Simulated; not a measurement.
Rb, response to strain

The reference is Rb in the bcc (W type) structure (space group Im-3m, No. 229; a = 5.6752 Å; relaxed with 0.1 eV smearing). Axes: x, y, z lie along the cube axes.

Strains are applied to the cell and any free atomic positions relax.

Computed with an electronic-structure code, PBE, PAW, cutoff 420 eV, no spin-orbit coupling.

Notes on the quantities. energy relative to the base: free energy F.

| case | volume per atom | energy relative to the base |
|---|---|---|
| base | 91.39 Å³ | 0 meV/atom |
| tensor shear ε_xy = +0.86 % | 91.38 Å³ | +0.2 meV/atom |
| tensor shear ε_xy = +1.71 % | 91.36 Å³ | +0.7 meV/atom |
| tensor shear ε_xy = +0.57 % | 91.39 Å³ | +0.1 meV/atom |
| tensor shear ε_xy = +0.29 % | 91.39 Å³ | 0.0 meV/atom |
| tensor shear ε_xy = +2.00 % | 91.35 Å³ | +0.9 meV/atom |
| tensor shear ε_xy = +1.14 % | 91.38 Å³ | +0.3 meV/atom |
| tensor shear ε_xy = +1.43 % | 91.37 Å³ | ___ |

### Question
Complete the table.

### Answer

- tensor shear ε_xy = +1.43 %, energy relative to the base: +0.5 meV/atom

No phonon test of stability was made. The final runs are not spin-polarised.
